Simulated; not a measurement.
Step 1 of the relaxation of N on the Se site + 1 H in zinc-blende ZnSe, charge 0: positions (Å) and forces (eV/Å). Computed with PBE, PAW (plane waves to 420 eV). 2×2×2 shifted k-points, no spin polarisation. The relaxation began with H near the centre of a Zn–N bond, those two atoms pushed apart, and the other atoms on host sites, with small random moves. Other starts of this defect can end lower.

```
65
Lattice="11.4690 0.0000 0.0000 0.0000 0.0000 -11.4690 0.0000 11.4690 0.0000" Properties=species:S:1:pos:R:3:forces:R:3 pbc="T T T"
Zn    -0.0008     0.0002    -0.0090    0.1327   -0.0927    0.1221
Zn    -0.2114     2.7241    -3.0053   -0.5767   -1.0303   -0.9578
Zn     2.8363     2.8694    -0.0514   -0.7019    1.1421   -0.6545
Zn     2.8685    -0.0059    -2.8739    0.0245   -0.0187    0.1176
N      1.6979     4.5510    -1.2487   -1.2620   -1.2626   -1.0824
Se     1.4361     1.4256    -4.2977   -0.0757   -0.0469   -0.0872
Se     4.3006     1.4304    -1.4420   -0.0300    0.0315   -0.0641
Se     4.3023     4.3032    -4.2923    0.0474   -0.0981   -0.1637
Zn    -0.0220     5.7902    -0.0037    1.0498   -0.8758   -0.6244
Zn     0.0034     8.5986    -2.8595    0.0096   -0.0230   -0.0803
Zn     2.8593     8.5989    -0.0031    0.0753    0.0138    0.0557
Zn     2.9191     5.7110    -2.8482   -1.0662   -0.6597    0.9832
Se     1.4326    10.0268    -1.4360   -0.0224    0.0956    0.0010
Se     1.4375     7.1761    -4.3021    0.0030   -0.1913    0.1122
Se     4.2994     7.1768    -1.4316    0.1322    0.0359    0.0552
Se     4.2959    10.0329    -4.2938    0.0345    0.0000   -0.0974
Zn    -0.0039     0.0070    -5.7386   -0.0062   -0.0877   -0.0160
Zn    -0.0078     2.8627    -8.6019    0.0470    0.0471   -0.0922
Zn     2.8589     2.8670    -5.7312    0.0618    0.0740   -0.0035
Zn     2.8598     0.0004    -8.5968    0.0411   -0.0222   -0.0645
Se     1.4273     4.2950    -7.1657    0.0257    0.0178   -0.0247
Se     1.4305     1.4255   -10.0331   -0.0429    0.1180   -0.1364
Se     4.2919     1.4333    -7.1687    0.0362   -0.0133    0.0644
Se     4.2987     4.3019   -10.0441   -0.0581   -0.0637    0.0457
Zn     0.0087     5.7329    -5.7364    0.0871    0.1186   -0.0243
Zn     0.0020     8.6070    -8.5947    0.0212   -0.0600   -0.0783
Zn     2.8616     8.5948    -5.7356   -0.0068    0.0267   -0.0013
Zn     2.8688     5.7404    -8.5952    0.0491   -0.0645   -0.0594
Se     1.4281    10.0376    -7.1749    0.0224    0.0107    0.0887
Se     1.4425     7.1673   -10.0364   -0.0510    0.0847    0.0993
Se     4.3075     7.1705    -7.1625   -0.0332    0.0116   -0.0225
Se     4.3022    10.0441   -10.0370   -0.0140   -0.0578    0.0323
Zn     5.7320     0.0077    -0.0040   -0.0209   -0.0271    0.0131
Zn     5.7390     2.8729    -2.8726   -0.0505   -0.0259    0.0317
Zn     8.5980     2.8649    -0.0079   -0.0412    0.1125    0.1314
Zn     8.6065     0.0068    -2.8707   -0.1260   -0.1110   -0.0044
Se     7.1754     4.2977    -1.4378   -0.0240    0.0221   -0.0076
Se     7.1694     1.4398    -4.3073    0.0043   -0.0627    0.0383
Se    10.0360     1.4322    -1.4248   -0.2883   -0.2552    0.1684
Se    10.0319     4.2993    -4.3090   -0.2721    0.2547   -0.2345
Zn     5.7294     5.7271     0.0004   -0.0269    0.0495    0.0119
Zn     5.7393     8.6085    -2.8638   -0.0559   -0.0396    0.0430
Zn     8.6077     8.6075     0.0035   -0.0727   -0.0420    0.0117
Zn     8.5951     5.7351    -2.8733   -0.0350    0.0417    0.0723
Se     7.1677    10.0292    -1.4271    0.0594    0.1202   -0.0502
Se     7.1594     7.1697    -4.3021    0.0851   -0.0054   -0.0042
Se    10.0286     7.1740    -1.4348   -0.0458   -0.0117   -0.1330
Se    10.0276    10.0322    -4.2976    0.0626    0.0416   -0.0189
Zn     5.7327    -0.0088    -5.7355   -0.0232    0.0127   -0.0127
Zn     5.7338     2.8689    -8.5929   -0.0942    0.0449   -0.0965
Zn     8.6044     2.8589    -5.7324   -0.0889    0.0225   -0.1184
Zn     8.6008    -0.0081    -8.6056   -0.0416    0.0572   -0.0060
Se     7.1662     4.2953    -7.1750    0.0629    0.0331    0.0898
Se     7.1612     1.4394   -10.0360    0.0754   -0.0445   -0.0021
Se    10.0350     1.4393    -7.1751   -0.0391   -0.0622    0.0457
Se    10.0349     4.3081   -10.0407    0.0725   -0.0572   -0.1027
Zn     5.7408     5.7383    -5.7397   -0.0452   -0.0681    0.0178
Zn     5.7418     8.5969    -8.5997   -0.0601    0.0526   -0.0403
Zn     8.6048     8.5951    -5.7397   -0.0257    0.0150    0.0430
Zn     8.5997     5.7298    -8.6091   -0.0334    0.0318   -0.0202
Se     7.1756    10.0305    -7.1671   -0.0450    0.0358    0.0098
Se     7.1628     7.1749   -10.0381    0.0590   -0.0599   -0.0153
Se    10.0268     7.1700    -7.1700    0.0561   -0.0791    0.0117
Se    10.0265    10.0350   -10.0367    0.0900    0.0327   -0.0188
H      0.6968     3.6085    -2.2067    2.9746    2.8113    2.7039
```

The cell's energy here lies 3.64 eV above the relaxed end, reached after 9 steps.
